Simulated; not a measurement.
Take InSb in the zinc blende structure (space group F-43m, No. 216; a = 6.5559 Å) as the base.

One thing is altered: P takes the place of Sb on all its sites; the structure is relaxed again.

Level of theory: r2SCAN, no SOC.

Q: Give the band edges at the high-symmetry points of the new zone, measured from its valence-band maximum.

A: 
| point | valence edge (eV) | conduction edge (eV) |
|---|---|---|
| Γ | 0.00 | 1.03 |
| X | -2.33 | 2.04 |
| U | -1.94 | 2.65 |
| K | -1.94 | 2.65 |
| L | -0.97 | 1.80 |
| W | -2.90 | 4.57 |

The gap is 1.03 eV, direct at Γ.

Spin-orbit coupling, left out here, would split the top of the valence band at Γ. Whether these cells are dynamically stable was not tested. The final runs are not spin-polarised.
